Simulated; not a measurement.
Consider the following.

```
CELL_PARAMETERS angstrom
      2.81729     1.62656     2.30830
     -2.81729     1.62656     2.30830
      0.00000    -3.25312     2.30830
ATOMIC_POSITIONS crystal
  Ba 0.00038 0.00038 0.00038
  Ti 0.51143 0.51143 0.51143
  O  0.48852 0.98222 0.48852
  O  0.48852 0.48852 0.98222
  O  0.98222 0.48852 0.48852
```

All values below come from PBEsol with spin-orbit coupling, rigid bands (plane waves, PAW). Condition of this run: spin-orbit coupling switched on. Geometry: cell and atoms relaxed with PBEsol.

What conductivity effective mass do dilute holes have at 300 K?

2.0 (x), 2.0 (y), 1.98 (z) mₑ.

What conductivity effective mass do dilute electrons have at 300 K?

1.43 (x), 1.43 (y), 1.13 (z) mₑ.

And the band gap?

2.31 eV at this level; semilocal functionals usually fall short of the measured gap.

Rigid bands, one relaxation time for all states, no polarons.

BaTiO3 (R3m) is not the form stable at room temperature and pressure; it is a metastable, high-pressure, high- or low-temperature or hypothetical form.
